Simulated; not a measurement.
# KNbO3: response to strain

The parent structure is KNbO$_{3}$ in the cubic perovskite structure (space group Pm-3m, No. 221; a = 4.027 Å).

Strains are applied to the cell and any free atomic positions relax.

Level of theory: Kohn–Sham DFT with the PBE functional, run with PAW and 420 eV plane waves, scalar-relativistic without spin-orbit coupling, earlier PAW set.

```
isotropic strain (%)  band gap (eV)
--------------------  -------------
-1.17                          1.61
0                              1.53
1.5                               ?
5.32                           1.21
```

### Question
Fit E_g = E₀ + Dε (ε in %) to the rows shown and predict the withheld row.

### Answer
Least squares on the printed values gives E₀ = 1.53 eV, D = -61.2 meV per % of strain (largest residual 0.00 eV); this predicts 1.44 eV, and the run gives 1.44 eV, in agreement.

No phonon test of stability was made. Many cubic perovskites are stable only at high temperature; tilts and polar distortions were not tested. This is not the structure that KNbO3 has at room temperature and ambient pressure.
